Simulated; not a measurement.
# fcc Au (1 1 1) on wurtzite AlN (1 0 0) (film strained to the substrate, started from cuts of the bulks and a machine-learned relaxation; slabs Al50N50 and Au40, which can lie off the formulas)

A periodic stack without vacuum, fcc Au (1 1 1) on wurtzite AlN (1 0 0) (film strained to the substrate, started from cuts of the bulks and a machine-learned relaxation; slabs Al50N50 and Au40, which can lie off the formulas): substrate slab Al50N50, film Au40, surface cells [[2, -1], [3, 1]] and [[1, 2], [-3, 4]], film strained by +0.3 and +4.6 %, outermost planes AlN/AlN and Au/Au as cut, which need not be the usual terminations and can put a slab off its formula.

The start was prepared with a machine-learned potential, and the result is one local minimum, with the in-plane cell held and forces under 0.04 eV/Å; the film can end far from its bulk form.

Method: PBE (plane waves to 420 eV, PAW). Scalar-relativistic, without spin–orbit coupling; the runs are not spin-polarised; PBE gaps are too small against experiment. Its k-point mesh 4×3×1, Fermi–Dirac width 0.05 eV.

* **interface area**: 78.5 Å²
* **period**: 23.38 Å
* **heights between the nearest atoms of the two slabs at the two interfaces**: 1.83 and 1.84 Å
* **Al–Au contacts across the interfaces within 1.22 times the sum of covalent radii**: 23, mean 2.84 Å
* **Au–N contacts across the interfaces within 1.22 times the sum of covalent radii**: 10, mean 2.21 Å
* **hole barrier (PBE)**: 1.52 eV
* **electron barrier (PBE)**: 2.51 eV

```yaml
crystal:
  lattice:
    - [8.02261, 0.00028, -0.11706]
    - [4.18901, 9.78881, 0.00391]
    - [1.10925, 2.92936, 23.38645]
  atoms:
    - { symbol: Al, position: [0.38751, 0.87838, 0.08471] }
    - { symbol: Al, position: [0.58437, 0.07907, 0.08600] }
    - { symbol: Al, position: [0.78463, 0.27883, 0.08633] }
    - { symbol: Al, position: [0.98506, 0.47858, 0.08623] }
    - { symbol: Al, position: [0.18813, 0.67881, 0.08542] }
    - { symbol: Al, position: [0.17639, 0.19473, 0.04596] }
    - { symbol: Al, position: [0.37981, 0.39189, 0.04954] }
    - { symbol: Al, position: [0.58691, 0.58782, 0.04910] }
    - { symbol: Al, position: [0.78312, 0.79197, 0.04701] }
    - { symbol: Al, position: [0.98038, 0.99243, 0.04793] }
    - { symbol: N, position: [0.15924, 0.03091, 0.08450] }
    - { symbol: N, position: [0.35533, 0.23036, 0.08493] }
    - { symbol: N, position: [0.55744, 0.42971, 0.08683] }
    - { symbol: N, position: [0.75966, 0.63126, 0.08576] }
    - { symbol: N, position: [0.96052, 0.82976, 0.08508] }
    - { symbol: N, position: [0.56157, 0.93888, 0.05181] }
    - { symbol: N, position: [0.75899, 0.13847, 0.05328] }
    - { symbol: N, position: [0.95227, 0.34301, 0.05060] }
    - { symbol: N, position: [0.15834, 0.53907, 0.05295] }
    - { symbol: N, position: [0.36454, 0.73596, 0.05111] }
    - { symbol: Al, position: [0.29300, 0.74306, 0.20189] }
    - { symbol: Al, position: [0.49291, 0.94244, 0.20186] }
    - { symbol: Al, position: [0.69324, 0.14238, 0.20204] }
    - { symbol: Al, position: [0.89308, 0.34257, 0.20213] }
    - { symbol: Al, position: [0.09298, 0.54298, 0.20188] }
    - { symbol: Al, position: [0.09015, 0.05526, 0.16283] }
    - { symbol: Al, position: [0.28920, 0.25498, 0.16322] }
    - { symbol: Al, position: [0.48901, 0.45558, 0.16406] }
    - { symbol: Al, position: [0.68929, 0.65603, 0.16330] }
    - { symbol: Al, position: [0.88961, 0.85551, 0.16297] }
    - { symbol: N, position: [0.06388, 0.89574, 0.20128] }
    - { symbol: N, position: [0.26397, 0.09518, 0.20147] }
    - { symbol: N, position: [0.46372, 0.29507, 0.20166] }
    - { symbol: N, position: [0.66421, 0.49577, 0.20176] }
    - { symbol: N, position: [0.86393, 0.69582, 0.20154] }
    - { symbol: N, position: [0.46074, 0.80778, 0.16328] }
    - { symbol: N, position: [0.66118, 0.00735, 0.16387] }
    - { symbol: N, position: [0.86210, 0.20698, 0.16405] }
    - { symbol: N, position: [0.06157, 0.40704, 0.16401] }
    - { symbol: N, position: [0.26136, 0.60790, 0.16377] }
    - { symbol: Al, position: [0.20099, 0.60641, 0.31789] }
    - { symbol: Al, position: [0.40087, 0.80620, 0.31799] }
    - { symbol: Al, position: [0.60058, 0.00600, 0.31789] }
    - { symbol: Al, position: [0.80067, 0.20622, 0.31780] }
    - { symbol: Al, position: [0.00091, 0.40650, 0.31778] }
    - { symbol: Al, position: [0.99809, 0.91859, 0.27886] }
    - { symbol: Al, position: [0.19801, 0.11837, 0.27898] }
    - { symbol: Al, position: [0.39789, 0.31835, 0.27912] }
    - { symbol: Al, position: [0.59818, 0.51872, 0.27920] }
    - { symbol: Al, position: [0.79813, 0.71863, 0.27904] }
    - { symbol: N, position: [0.97207, 0.75902, 0.31745] }
    - { symbol: N, position: [0.17189, 0.95878, 0.31745] }
    - { symbol: N, position: [0.37178, 0.15875, 0.31754] }
    - { symbol: N, position: [0.57184, 0.35900, 0.31753] }
    - { symbol: N, position: [0.77206, 0.55906, 0.31768] }
    - { symbol: N, position: [0.36932, 0.67119, 0.27934] }
    - { symbol: N, position: [0.56909, 0.87082, 0.27931] }
    - { symbol: N, position: [0.76913, 0.07080, 0.27943] }
    - { symbol: N, position: [0.96933, 0.27095, 0.27947] }
    - { symbol: N, position: [0.16938, 0.47122, 0.27931] }
    - { symbol: Al, position: [0.10878, 0.47026, 0.43357] }
    - { symbol: Al, position: [0.30932, 0.66977, 0.43398] }
    - { symbol: Al, position: [0.50856, 0.86939, 0.43399] }
    - { symbol: Al, position: [0.70793, 0.07004, 0.43326] }
    - { symbol: Al, position: [0.90796, 0.27068, 0.43304] }
    - { symbol: Al, position: [0.90687, 0.78167, 0.39489] }
    - { symbol: Al, position: [0.10656, 0.98140, 0.39489] }
    - { symbol: Al, position: [0.30636, 0.18149, 0.39500] }
    - { symbol: Al, position: [0.50645, 0.38171, 0.39503] }
    - { symbol: Al, position: [0.70670, 0.58168, 0.39520] }
    - { symbol: N, position: [0.88041, 0.62271, 0.43333] }
    - { symbol: N, position: [0.08072, 0.82186, 0.43318] }
    - { symbol: N, position: [0.28055, 0.02160, 0.43295] }
    - { symbol: N, position: [0.48015, 0.22215, 0.43302] }
    - { symbol: N, position: [0.67970, 0.42245, 0.43335] }
    - { symbol: N, position: [0.27775, 0.53452, 0.39541] }
    - { symbol: N, position: [0.47779, 0.73409, 0.39546] }
    - { symbol: N, position: [0.67740, 0.93377, 0.39534] }
    - { symbol: N, position: [0.87746, 0.13414, 0.39517] }
    - { symbol: N, position: [0.07761, 0.33471, 0.39516] }
    - { symbol: Al, position: [0.01748, 0.33417, 0.54791] }
    - { symbol: Al, position: [0.21736, 0.53328, 0.54877] }
    - { symbol: Al, position: [0.41244, 0.73503, 0.55144] }
    - { symbol: Al, position: [0.61464, 0.93445, 0.54842] }
    - { symbol: Al, position: [0.82253, 0.13133, 0.54723] }
    - { symbol: Al, position: [0.81453, 0.64558, 0.51140] }
    - { symbol: Al, position: [0.01512, 0.84399, 0.51114] }
    - { symbol: Al, position: [0.21540, 0.04354, 0.51086] }
    - { symbol: Al, position: [0.41791, 0.24312, 0.51140] }
    - { symbol: Al, position: [0.61680, 0.44377, 0.51194] }
    - { symbol: N, position: [0.79571, 0.48386, 0.54423] }
    - { symbol: N, position: [0.99456, 0.68268, 0.54513] }
    - { symbol: N, position: [0.18745, 0.88569, 0.54678] }
    - { symbol: N, position: [0.39209, 0.08328, 0.54454] }
    - { symbol: N, position: [0.59964, 0.27927, 0.54458] }
    - { symbol: N, position: [0.19123, 0.39510, 0.51123] }
    - { symbol: N, position: [0.38947, 0.59642, 0.51207] }
    - { symbol: N, position: [0.58583, 0.79581, 0.51233] }
    - { symbol: N, position: [0.78743, 0.99519, 0.51085] }
    - { symbol: N, position: [0.99026, 0.19651, 0.51014] }
    - { symbol: Au, position: [0.97126, 0.21676, 0.65071] }
    - { symbol: Au, position: [0.19139, 0.36819, 0.64931] }
    - { symbol: Au, position: [0.75585, 0.49756, 0.63652] }
    - { symbol: Au, position: [0.05038, 0.94254, 0.62992] }
    - { symbol: Au, position: [0.34685, 0.07143, 0.63777] }
    - { symbol: Au, position: [0.59272, 0.24507, 0.63837] }
    - { symbol: Au, position: [0.99678, 0.66645, 0.63939] }
    - { symbol: Au, position: [0.38420, 0.53907, 0.64932] }
    - { symbol: Au, position: [0.49415, 0.75636, 0.65648] }
    - { symbol: Au, position: [0.71571, 0.90897, 0.65473] }
    - { symbol: Au, position: [0.45911, 0.30826, 0.74354] }
    - { symbol: Au, position: [0.74969, 0.39275, 0.74844] }
    - { symbol: Au, position: [0.01236, 0.50625, 0.74656] }
    - { symbol: Au, position: [0.49528, 0.03367, 0.74741] }
    - { symbol: Au, position: [0.83616, 0.06298, 0.72948] }
    - { symbol: Au, position: [0.13060, 0.21771, 0.75740] }
    - { symbol: Au, position: [0.41609, 0.61646, 0.75943] }
    - { symbol: Au, position: [0.68142, 0.73623, 0.76296] }
    - { symbol: Au, position: [0.02486, 0.76519, 0.74385] }
    - { symbol: Au, position: [0.23768, 0.92153, 0.73703] }
    - { symbol: Au, position: [0.94520, 0.33416, 0.85691] }
    - { symbol: Au, position: [0.31278, 0.43939, 0.83702] }
    - { symbol: Au, position: [0.61446, 0.57816, 0.86479] }
    - { symbol: Au, position: [0.03434, 0.03172, 0.83571] }
    - { symbol: Au, position: [0.37427, 0.14900, 0.85347] }
    - { symbol: Au, position: [0.67722, 0.22572, 0.84564] }
    - { symbol: Au, position: [0.95138, 0.60767, 0.85507] }
    - { symbol: Au, position: [0.20282, 0.72964, 0.85715] }
    - { symbol: Au, position: [0.42814, 0.87469, 0.85017] }
    - { symbol: Au, position: [0.76608, 0.91883, 0.83613] }
    - { symbol: Au, position: [0.45914, 0.44453, 0.94519] }
    - { symbol: Au, position: [0.80568, 0.45270, 0.96729] }
    - { symbol: Au, position: [0.08626, 0.60104, 0.96179] }
    - { symbol: Au, position: [0.47777, 0.03178, 0.96339] }
    - { symbol: Au, position: [0.72581, 0.18229, 0.95973] }
    - { symbol: Au, position: [0.21404, 0.31419, 0.94165] }
    - { symbol: Au, position: [0.34244, 0.77823, 0.95791] }
    - { symbol: Au, position: [0.71020, 0.75675, 0.94093] }
    - { symbol: Au, position: [0.94027, 0.90193, 0.94522] }
    - { symbol: Au, position: [0.10989, 0.08783, 0.94470] }
```
